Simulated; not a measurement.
InSb with two functionals, biaxial strain +1.22 %, plane normal [111], relaxed out of plane

Base system: InSb in the zinc blende structure (space group F-43m, No. 216; a = 6.6350 Å). Axes: x, y, z lie along the cube axes.

(Cell as relaxed with PBE.)

Levels (PAW, earlier PAW set): PBE (420 eV, no spin-orbit coupling); r2SCAN (500 eV, no spin-orbit coupling).

Each level relaxes its own structure.

```json
[
 {"base": "volume per atom", "PBE": "36.51 Å³", "r2SCAN": "35.24 Å³"},
 {"base": "lattice parameter a", "PBE": "6.635 Å", "r2SCAN": "6.557 Å"},
 {"base": "band gap", "PBE": "zero", "r2SCAN": "zero"}
]
```

Modification: biaxial strain +1.22 %, plane normal [111], relaxed out of plane (Cartesian); in-plane vectors clamped, the third vector and the atoms free.

```tsv
quantity	PBE	r2SCAN
energy relative to the base (free energy F)	+2.6 meV/atom	+2.9 meV/atom
volume per atom	37.16 Å³	35.86 Å³
valley order (the lowest conduction-band minima on the path, energy above the VBM, named in the base's zone)	Γ 0.03 eV; L along [111] 0.22 eV; L along [1-1-1] 0.40 eV; a point along [001], about 0.8 Å⁻¹ from Γ 1.25 eV	Γ 0.04 eV; L along [111] 0.53 eV; L along [1-1-1] 0.74 eV; a point along [001], about 0.8 Å⁻¹ from Γ 1.43 eV
```

PBE's energy relative to the base lies 0.3 meV/atom below r2SCAN's; PBE's volume per atom lies 1.30 Å³ above r2SCAN's (3.6 %); both order the valleys alike. Neither level is exact; r2SCAN is the comparison here, not a measurement.

Spin-orbit coupling, missing from the scalar runs, can matter with Sb. Whether these cells are dynamically stable was not tested. The final runs are not spin-polarised. Gaps under 0.05 eV, about the width of the smearing, are given as zero. The zero or small gap of InSb can change with the level of theory.
